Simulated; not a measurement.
Start of a relaxation of a bare RuAl wire along [100], square section, 5 atoms a period:

```xyz
5
Lattice="14.0000 0.0000 0.0000 0.0000 14.0000 0.0000 0.0000 0.0000 3.0000" Properties=species:S:1:pos:R:3 pbc="T T T"
Al     5.5000     5.5000     1.5000
Al     5.5000     8.5000     1.5000
Ru     7.0000     7.0000     0.0000
Al     8.5000     5.5000     1.5000
Al     8.5000     8.5000     1.5000
```

The numbers are results of PBE (plane waves to 420 eV, PAW), not measurements. Mesh 1×1×20. No spin polarisation, so a magnetic state wasn't tested. Isolated but for its images some 11 Å away. An idealised model, cut from the bulk lattice. Fermi–Dirac width 0.05 eV. Atoms and the period are free.

Problem. What does it relax into, and how much energy is released?

Solution. The free energy falls by 0.714 eV a period.

```xyz
5
Lattice="14.0000 0.0000 0.0000 0.0000 14.0000 0.0000 0.0000 0.0000 2.6887" Properties=species:S:1:pos:R:3 pbc="T T T"
Al     5.4730     5.4730     1.3444
Al     5.4730     8.5270     1.3444
Ru     7.0000     7.0000     0.0000
Al     8.5270     5.4730     1.3444
Al     8.5270     8.5270     1.3444
```
